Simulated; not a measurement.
NH2 on the 1x1 (111) surface of fcc Pt, one in a 2x2 cell, energies for each (27.3 Å²). Energies are against NH3(g) − ½ H2(g), without zero-point or thermal terms; each row is named by its start.

Computed with PBE (plane waves to 420 eV, PAW).

Model: 19-atom slab, 6.9 Å thick at the start under the adsorbate (thin: gaps and levels are the slab's own), 6x6x1 mesh, Fermi-Dirac 0.1 eV, dipole correction, 8 atoms held, the rest relaxed; each run with such symmetry as its start has; spin only in the run from the top site, the others without spin, no spin-orbit, no U, no dispersion correction.

A negative adsorption energy means that the adsorbate is more stable on the surface than in its reference. Starts that drift may end in the same place. Heights count from the host atoms within 0.3 Å of the top one.

```
starting site                           E_ads (eV)  height (Å)  nearest host atom (Å)  bonded to  Δ work function (eV)  lateral drift (Å)  moment (μB)
--------------------------------------  ----------  ----------  ---------------------  ---------  --------------------  -----------------  -----------
top Pt                                        0.75        2.14                Pt 2.00         Pt                 -0.73                0.0          0.0
hollow Pt-Pt-Pt over Pt at depth 2.3 Å        0.75        2.14                Pt 2.00         Pt                 -0.72                1.7            –
hollow Pt-Pt-Pt over Pt at depth 4.6 Å        0.75        2.14                Pt 2.00         Pt                 -0.76                1.7            –
bridge Pt-Pt (span 2.8 Å)                     0.31        1.63                Pt 2.08       2 Pt                     …                0.1            –
```

Q: Complete the blanks.

A: 
- bridge Pt-Pt (span 2.8 Å), Δ work function (eV): -2.12
